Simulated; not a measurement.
Surface energy of the (100) surface of cubic CsPbBr3 (a phase of room or higher temperature, not the 0 K ground state) in its 1x1 cell (cut with top plane Br + Cs, bottom plane 2 Br + Pb), relaxed from an ideal cut (the real face may reconstruct), with unlike faces, outermost plane spacing 3.00 Å in the ideal cut, from a spin-polarised start, worked from total energies, which count from the potentials' own zero.

These are PBE (plane waves to 420 eV, PAW) values and carry that method's errors.

Slab: 15 atoms, Br9Cs3Pb3, 15.0 Å thick at the start; k 4x4x1, smearing 0.025 eV, dipole-corrected; all atoms relaxed; start symmetry kept, larger cells not searched; spin-polarised from one start with parallel moments (other orders not tried), no spin-orbit, no U. The starting moment vanished.

```
quantity                                                  value
-----------------------------------------------  --------------
slab, Br9Cs3Pb3                                  -77799.4139 eV
bulk cell, Br3CsPb, on the slab's in-plane mesh  -25933.2519 eV
area of one face                                      36.000 Å²
```

Problem. What surface energy follows, as the mean over the slab's two faces?

Solution. the slab holds N = 3 bulk cells, so E(slab) − N·E(bulk) = 0.342 eV. Divided by 2A = 72.00 Å² this is 4.7 meV/Å², and with 1 eV/Å² = 16.02 J/m², γ = 0.08 J/m².
